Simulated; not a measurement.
Given:

Host crystal: anatase TiO2, with a band gap (PBE, scalar-relativistic without spin-orbit coupling).

End structure of NH3 on the 1x1 (101) surface of anatase TiO2 (cut with top plane O), one in a 2x1 cell, started at the site 'top O':

```xyz
40
Lattice="7.5975 0.0000 0.0000 1.8994 5.2090 0.0000 0.0000 0.0000 28.5000" Properties=species:S:1:pos:R:3 pbc="T T T"
O      1.8994     2.2734     9.5548
O      5.6981     2.2734     9.5548
Ti     1.8994     3.8696    10.4672
Ti     5.6981     3.8696    10.4672
O      3.7988     4.3968    10.2347
O      7.5975     4.3968    10.2347
O      3.7988     0.6610    10.9426
O      7.5975     0.6610    10.9426
Ti     1.8994     1.0646    10.9433
Ti     5.6981     1.0646    10.9433
O      1.8994     2.8956    11.9562
O      5.6981     2.8956    11.9562
O      1.8994     0.6402    13.0347
O      5.6981     0.6402    13.0347
Ti     1.9033     2.3829    13.9410
Ti     5.6945     2.4025    13.9548
O      3.7979     2.8109    14.0072
O      7.5991     2.8214    13.9868
O      1.9037     4.3279    14.5001
O      5.6942     4.3251    14.5074
Ti     3.7933     4.7393    14.5791
Ti     7.6040     4.7381    14.5272
O      1.8919     1.2975    15.4585
O      5.7089     1.3006    15.4593
O      3.7932     4.2691    16.5987
O      7.5995     4.2701    16.5174
Ti     1.9015     0.8681    17.5137
Ti     5.6958     0.9045    17.5109
O      3.8000     1.3231    17.5203
O      7.6008     1.2882    17.5444
O      1.8784     2.7854    18.2471
O      5.7219     2.7610    18.2575
Ti     3.7920     3.2761    18.1642
Ti     7.6052     3.2982    18.0013
O      3.8440     4.9583    18.9864
O      7.5745     4.9015    18.9269
N      3.7411     2.3396    20.2982
H      4.6791     2.1859    20.6700
H      3.2252     2.9344    20.9471
H      3.2719     1.4293    20.2452
```

Model: 40-atom slab, 9.4 Å thick at the start under the adsorbate (thin: gaps and levels are the slab's own), 3x4x1 mesh, Fermi-Dirac 0.01 eV, dipole correction, single point; no symmetry held, on the structure that PBE left; no spin, no spin-orbit, no U, no dispersion correction. At the end it is bonded to Ti. In PBE it is, or lies within 0.03 eV of, the lowest of the starts that converged; the order may differ at this level.

A negative adsorption energy means that the adsorbate is more stable on the surface than in its reference.

Q: Predict the adsorption energy against NH3(g) at the same level from r2SCAN, at the PBE geometry run with an electronic-structure code.

A: -1.01 eV

Q: What gap of the slab on its k-mesh does r2SCAN, at the PBE geometry give?

A: 2.87 eV

Q: Predict the highest filled level below the top vacuum level from r2SCAN, at the PBE geometry.

A: 5.83 eV

Q: Estimate the change of the step from the bottom to the top vacuum level, against the clean slab that r2SCAN, at the PBE geometry returns for this input.

A: -1.99 eV
